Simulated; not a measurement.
We look at the surface energy of the Mg(0001) slab, the mean of its two faces. Reaction: 3 Mg (hcp) → cell A.

Cell A: a slab of Mg (hcp, P6₃/mmc) cut along (0001), 3 atoms, hexagonal cell of 3.20 Å (8.8 Å²), symmetry P-6m2, 5.3 Å thick under 16 Å of vacuum, in-plane vectors held at the crystal's; planes from bottom to top: Mg × 3; all atoms within 0.5 Å of the crystal's sites, so no reconstruction; spin state with PBE: run without spin, k-point mesh 16×16×1.
```
Mg
1.0
    3.19519     0.00000     0.00000
   -1.59760     2.76712     0.00000
    0.00000     0.00000    21.20550
Mg
3
Direct
  0.33333   0.66667   0.37480
  0.66667   0.33333   0.50000
  0.33333   0.66667   0.62520
```

Reference: Mg (hcp, P6₃/mmc), 2 atoms in the cell, a perfect crystal on lattice vectors that match the other cells', k-point mesh 16×16×9 on the run's own vectors.

All numbers come from an electronic-structure code, plane waves with PAW, the program's default PAW set, cutoff 420 eV, 500 eV for r2SCAN. The structures are at rest with PBE, within the held lattices; other levels are single points on them. Neutral cells; Fermi-Dirac smearing of at most 0.10 eV in the solids, energies taken to zero width. The lattices are those relaxed with PBE, so at other levels the solids can be strained, which adds to the spread. A dispersion term (D3(BJ), or D4 for r2SCAN) was computed beside these levels and is taken off wherever the name lacks it. Nuclei at rest; no vibrational terms. Values are for these cell sizes.

**Question.** Estimate the value that r2SCAN returns for this input.

**Answer.** 0.61 J/m², for 3 Mg (hcp) → cell A.

**Question.** How does the value differ at PBE with D3(BJ) dispersion from r2SCAN without a dispersion term?

**Answer.** 
| Level | value (J/m²) | less r2SCAN |
|---|---|---|
| PBE+D3(BJ) | 0.77 | 0.16 |

The levels span 0.16 J/m², from r2SCAN (0.61) to PBE+D3(BJ) (0.77). Only the latter has a dispersion term, so the difference isn't that of the functionals alone.
